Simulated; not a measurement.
**A computed series for GeO2: point defects**

Take a 12-atom supercell of GeO₂ in the rutile structure (space group P4_2/mnm, No. 136; a = 4.411 Å, c = 2.870 Å) at its relaxed geometry as the base.

One neutral defect a cell, atoms relaxed at fixed cell.

Computed with Kohn–Sham DFT with the r2SCAN functional, run with PAW and 500 eV plane waves, no spin-orbit coupling.

| change | largest displacement of a host atom from its site in the perfect cell | pressure |
|---|---|---|
| perfect supercell | – | 0.0 GPa |
| Li interstitial (started 1.67 Å from the nearest host atom), symmetric start | 0.21 Å | 24.1 GPa |
| Zn on a Ge site | 0.07 Å | 8.2 GPa |
| Se on a O site | 0.31 Å | 40.8 GPa |
| H interstitial (started 1.60 Å from the nearest host atom) | 0.21 Å | 7.3 GPa |

Other magnetic orders, which the real material may have, were not ruled out. In so small a cell the defect repeats every few ångströms: this is an ordered compound, not a dilute defect. The mesh was chosen for an insulator and is coarse for the gapless case. Defects with a symmetric start kept the site's symmetry and may sit on a saddle; the others started slightly shaken. Seeded moments were not kept for Li interstitial (started 1.67 Å from the nearest host atom) and Se on a O site.
